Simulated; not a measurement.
Starting geometry of a relaxation of a model of amorphous Si51N74 on silicon (111), as a relaxation without the moments of this run left it. It is a model cell: composition and starting density were chosen by hand.

```
CELL_PARAMETERS angstrom
      7.73575     0.00000     0.00000
      0.00000    13.39871     0.00000
      0.00000     0.00000    26.67168
ATOMIC_POSITIONS crystal
  Si 0.19804 0.09572 0.99223
  Si 0.96015 0.31492 0.02769
  Si 0.21263 0.60223 0.01244
  Si 0.01854 0.86408 0.01514
  Si 0.74077 0.02201 0.99533
  Si 0.44715 0.35525 0.02177
  Si 0.78040 0.59913 0.00510
  Si 0.46417 0.83813 0.97306
  Si 0.99132 0.02215 0.04508
  Si 0.22470 0.24328 0.04060
  Si 0.98688 0.49333 0.04304
  Si 0.26030 0.76679 0.03471
  Si 0.44040 0.03277 0.03362
  Si 0.66759 0.23836 0.01679
  Si 0.49588 0.54215 0.02422
  Si 0.79660 0.75620 0.03880
  Si 0.98548 0.99726 0.13158
  Si 0.23933 0.24335 0.12948
  Si 0.98534 0.49833 0.13144
  Si 0.26572 0.74882 0.12526
  Si 0.48200 0.99998 0.12198
  Si 0.76219 0.24987 0.13262
  Si 0.48973 0.47670 0.13280
  Si 0.75426 0.74523 0.12530
  Si 0.00002 0.15899 0.16551
  Si 0.22676 0.40805 0.16200
  Si 0.01103 0.66676 0.15544
  Si 0.24339 0.91461 0.15682
  Si 0.49635 0.16278 0.15460
  Si 0.74578 0.41075 0.16670
  Si 0.50880 0.65163 0.15359
  Si 0.73144 0.91174 0.15286
  Si 0.99889 0.15352 0.25427
  Si 0.22448 0.40747 0.25016
  Si 0.01360 0.65691 0.24479
  Si 0.24671 0.90533 0.24577
  Si 0.48436 0.15325 0.24303
  Si 0.73633 0.40203 0.25423
  Si 0.51792 0.64752 0.24548
  Si 0.74380 0.90236 0.24074
  Si 0.24622 0.06515 0.28465
  Si 0.98241 0.31938 0.28457
  Si 0.26112 0.57407 0.27737
  Si 0.99618 0.82301 0.27452
  Si 0.73642 0.06809 0.26886
  Si 0.47209 0.31811 0.27263
  Si 0.77539 0.56787 0.28014
  Si 0.49884 0.81664 0.27000
  Si 0.21875 0.04878 0.37776
  Si 0.96515 0.30803 0.37309
  Si 0.22515 0.57657 0.36573
  Si 0.00001 0.82803 0.36389
  Si 0.65836 0.06571 0.35193
  Si 0.43250 0.28493 0.35697
  Si 0.89251 0.57483 0.36450
  Si 0.52782 0.82342 0.35691
  Si 0.95367 0.98126 0.40527
  Si 0.19853 0.21577 0.40174
  Si 0.92561 0.44527 0.42383
  Si 0.26689 0.74875 0.39458
  Si 0.45312 0.98715 0.42785
  Si 0.75712 0.20657 0.40819
  Si 0.43648 0.44763 0.39848
  Si 0.77196 0.72788 0.38879
  Si 0.12310 0.13922 0.74202
  Si 0.78641 0.38321 0.77931
  Si 0.52637 0.76773 0.47385
  Si 0.25300 0.27428 0.69398
  Si 0.27770 0.96418 0.67491
  Si 0.22854 0.35267 0.48973
  Si 0.88167 0.85494 0.74182
  Si 0.28323 0.87009 0.49576
  Si 0.93593 0.95664 0.49267
  Si 0.36448 0.11489 0.59971
  Si 0.58266 0.40484 0.68213
  Si 0.20321 0.73516 0.66844
  Si 0.97670 0.41961 0.86417
  Si 0.25064 0.10488 0.49781
  Si 0.87228 0.30494 0.68350
  Si 0.41359 0.92066 0.86925
  Si 0.09487 0.86743 0.92963
  Si 0.99854 0.62135 0.70088
  Si 0.86563 0.26324 0.91164
  Si 0.08935 0.82365 0.58485
  Si 0.65967 0.96747 0.63867
  Si 0.91569 0.49675 0.51492
  Si 0.34578 0.49671 0.92541
  Si 0.47292 0.55258 0.81411
  Si 0.45628 0.28859 0.57606
  Si 0.79067 0.34976 0.58507
  Si 0.76570 0.14697 0.81199
  Si 0.77937 0.82920 0.89413
  Si 0.81130 0.73193 0.51541
  Si 0.89424 0.59128 0.60079
  Si 0.78439 0.03023 0.90710
  Si 0.47328 0.77170 0.58660
  Si 0.63425 0.13549 0.50419
  Si 0.65392 0.65904 0.90713
  Si 0.28160 0.85229 0.76776
  Si 0.59298 0.76476 0.80651
  Si 0.13087 0.29731 0.60179
  Si 0.78559 0.74853 0.64662
  Si 0.61902 0.36369 0.48400
  Si 0.01497 0.63082 0.91129
  Si 0.06063 0.98832 0.82549
  Si 0.59823 0.96941 0.75199
  Si 0.28666 0.26769 0.89027
  Si 0.57988 0.42276 0.87406
  Si 0.05929 0.54454 0.79116
  Si 0.48993 0.30657 0.78402
  Si 0.94009 0.11661 0.56983
  Si 0.90338 0.07243 0.67966
  Si 0.35848 0.11043 0.80039
  Si 0.50054 0.59176 0.65666
  Si 0.38681 0.63670 0.73751
  N  0.08168 0.33974 0.66257
  N  0.17526 0.10442 0.56354
  N  0.31700 0.87875 0.92443
  N  0.51430 0.55928 0.88238
  N  0.06363 0.88905 0.77820
  N  0.43010 0.33669 0.72108
  N  0.81658 0.59584 0.93896
  N  0.98397 0.41746 0.79839
  N  0.29274 0.83149 0.55834
  N  0.89800 0.18677 0.70740
  N  0.16256 0.98027 0.49009
  N  0.27947 0.01463 0.84110
  N  0.29473 0.75128 0.46128
  N  0.90305 0.61977 0.53409
  N  0.84245 0.26201 0.97561
  N  0.90874 0.45924 0.57879
  N  0.81218 0.08135 0.39922
  N  0.19531 0.58428 0.94472
  N  0.61031 0.36139 0.54900
  N  0.97951 0.72290 0.61252
  N  0.77379 0.37825 0.88922
  N  0.57407 0.95173 0.37418
  N  0.87023 0.74712 0.70708
  N  0.41700 0.39428 0.46106
  N  0.96702 0.09220 0.79476
  N  0.80011 0.26633 0.06837
  N  0.63658 0.93934 0.88327
  N  0.93702 0.24749 0.57868
  N  0.56117 0.64834 0.77974
  N  0.07699 0.44469 0.47652
  N  0.78532 0.15170 0.88017
  N  0.69620 0.86236 0.77634
  N  0.12044 0.05100 0.69015
  N  0.45679 0.45344 0.97590
  N  0.36540 0.39553 0.88488
  N  0.16597 0.86203 0.64834
  N  0.99548 0.76118 0.90663
  N  0.69656 0.63167 0.63074
  N  0.06550 0.31141 0.89067
  N  0.76094 0.97318 0.70260
  N  0.60142 0.11853 0.01402
  N  0.63733 0.84040 0.62596
  N  0.39073 0.94233 0.73063
  N  0.76146 0.45651 0.47056
  N  0.19399 0.22320 0.46975
  N  0.56555 0.93627 0.00266
  N  0.29993 0.75212 0.72905
  N  0.36186 0.23606 0.82284
  N  0.32688 0.23479 0.63012
  N  0.83141 0.06780 0.51766
  N  0.51955 0.16779 0.56014
  N  0.96214 0.94641 0.88491
  N  0.77453 0.40541 0.71748
  N  0.69383 0.32136 0.64107
  N  0.49436 0.44740 0.06882
  N  0.46099 0.08202 0.47430
  N  0.57899 0.43294 0.80658
  N  0.02508 0.55053 0.85895
  N  0.58050 0.18762 0.36878
  N  0.70711 0.26573 0.79213
  N  0.73180 0.73464 0.45350
  N  0.28219 0.55393 0.78139
  N  0.59263 0.73897 0.53533
  N  0.26257 0.34182 0.55482
  N  0.94261 0.84365 0.53113
  N  0.71769 0.73003 0.85544
  N  0.83209 0.04996 0.61905
  N  0.44471 0.01805 0.63603
  N  0.69651 0.24172 0.46949
  N  0.49182 0.89600 0.47248
  N  0.39962 0.82753 0.82192
  N  0.58384 0.07574 0.78909
  N  0.37034 0.68536 0.62772
  N  0.62042 0.76639 0.94272
```

Computed with PBE, scalar-relativistic without spin-orbit coupling (plane waves to 420 eV, PAW). Sampling: a 2×1×1 Γ-centred mesh; Fermi-Dirac width 0.01 eV; collinear spin, started from moments on atoms (at the end a net moment of 1.0 μB per cell, an average over two k-points that a denser mesh may change). The cell may change along c alone.

Neighbours within Si-Si 2.60 Å, Si-N 2.26 Å, N-N 1.70 Å count as bonded. Two cations that share two anions don't count as bonded, nor two that share one unless they lie closer than Si-Si 2.38 Å.

Question: What does the relaxation do?

Answer: The energy falls by 0 meV/atom in 3 steps, and the largest force component goes from 0.04 to 0.022 eV/Å. The calculation finished and met its thresholds. The volume changes by -0.0 %, to 2764.3 Å³ (the energy change holds a step of up to some meV/atom where a fresh plane-wave basis is taken at the new cell). Stress components of up to 3.2 GPa stay. Mean coordination at one set of cut-offs (Si-Si bonds count as well as Si-N; crystal and film together): Si 3.94 to 3.94, N 3.07 to 3.07.
